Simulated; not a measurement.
## NaI: pressure series

Take NaI in the rock salt structure (space group Fm-3m, No. 225; a = 6.529 Å) as the base.

Cell and atoms are relaxed at each pressure.

Calculations: PBE, no spin-orbit coupling.

Computed cases, in order: pressure −2 GPa; pressure −1 GPa; 0 GPa (base); pressure 3 GPa; pressure 7 GPa; pressure 15 GPa; pressure 30 GPa; pressure 50 GPa; pressure 75 GPa; pressure 100 GPa.

### Question
Between which two neighbouring cases does the gap turn between direct and indirect?

### Answer
Between pressure 7 GPa (4.40 eV, direct at Γ) and pressure 15 GPa (4.56 eV, indirect, Γ → X). The whole series: pressure −2 GPa: 3.11 eV, direct at Γ; pressure −1 GPa: 3.39 eV, direct at Γ; 0 GPa (base): 3.58 eV, direct at Γ; pressure 3 GPa: 3.99 eV, direct at Γ; pressure 7 GPa: 4.40 eV, direct at Γ; pressure 15 GPa: 4.56 eV, indirect, Γ → X; pressure 30 GPa: 3.88 eV, indirect, Γ → X; pressure 50 GPa: 3.16 eV, indirect, Γ → X; pressure 75 GPa: 2.41 eV, indirect, Γ → X; pressure 100 GPa: 1.78 eV, indirect, Γ → X.

With I present, leaving out spin-orbit coupling can change the band edges. Load acts through the strain it causes; cell and atoms are relaxed under it. Stability against distortions was not tested. No other phases were tried under pressure.
